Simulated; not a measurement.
C: biaxial strain +2.33 %, plane normal [110], relaxed out of plane

Base system: C in the diamond structure (space group Fd-3m, No. 227; a = 3.572 Å). Axes: x, y, z lie along the cube axes.

Now apply this change: tensile biaxial strain of 2.33 % in the plane normal to [110], as in epitaxy on a mismatched substrate; the out-of-plane cell vector and the atoms relax.

Calculations: PBE/PAW, scalar-relativistic without spin-orbit coupling, earlier PAW set. k-mesh 16×16×16 (Γ-centred); smearing 0.05 eV (Fermi–Dirac).

```json
[
 {"quantity": "volume per atom", "base": "5.70 Å³", "changed": "5.95 Å³", "shift": "+0.25 Å³"},
 {"quantity": "shortest interatomic distance", "base": "1.547 Å", "changed": "1.556 Å", "shift": "+0.009 Å"},
 {"quantity": "energy relative to the base (free energy F)", "base": "0 meV/atom", "changed": "+22 meV/atom", "shift": "+22 meV/atom"},
 {"quantity": "pressure (mean of the normal stresses, compression positive)", "base": "0.00 GPa", "changed": "-17.05 GPa", "shift": "-17.05 GPa"},
 {"quantity": "band gap", "base": "4.13 eV", "changed": "3.86 eV", "shift": "-0.27 eV"},
 {"quantity": "gap character", "base": "–", "changed": "indirect, Γ → Γ–T (74 % along)", "shift": "–"},
 {"quantity": "electron mass", "base": "1.7 mₑ along k, 0.29 mₑ across (off the special points)", "changed": "1.6 mₑ along k, 0.29 mₑ across (off the special points)", "shift": "–"},
 {"quantity": "valence-band top at Γ (three highest levels, from the VBM)", "base": "0.00, 0.00, 0.00 eV", "changed": "0.00, -0.02, -0.22 eV", "shift": "–"},
 {"quantity": "out-of-plane strain", "base": "–", "changed": "-0.27 %", "shift": "–"},
 {"quantity": "ratio −ε⊥/ε∥", "base": "–", "changed": "0.12", "shift": "–"},
 {"quantity": "mean in-plane stress (compression positive)", "base": "–", "changed": "-25.6 GPa", "shift": "–"}
]
```

A biaxial case was relaxed in a doubled cell and then solved in the primitive one. Effective masses come from finite differences of ±0.01 Å⁻¹. Along k means along the line from Γ to the band edge. Stability against distortions was not tested. k-point labels follow each cell's own Brillouin zone.
